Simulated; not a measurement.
Consider Nb in the bcc (W type) structure (space group Im-3m, No. 229; a = 3.311 Å; relaxed with 0.1 eV smearing). Axes: x, y, z lie along the cube axes.

The values are results of plane-wave PAW DFT at the PBE level (unnamed code 420 eV), no spin-orbit coupling, not measurements.

Before the change:

```
Property            Value
---------------  --------
Volume per atom  18.16 Å³
```

Modification: tensile biaxial strain of 3.00 % in the plane normal to [001], as in epitaxy on a mismatched substrate; the out-of-plane cell vector and the atoms relax.

**Question.** Predict the new volume per atom and energy relative to the base.

**Answer.** The volume per atom grows by 0.45 Å³, from 18.16 Å³ to 18.61 Å³; the energy grows by 20 meV/atom.

Stability against distortions was not tested. The final runs are not spin-polarised.
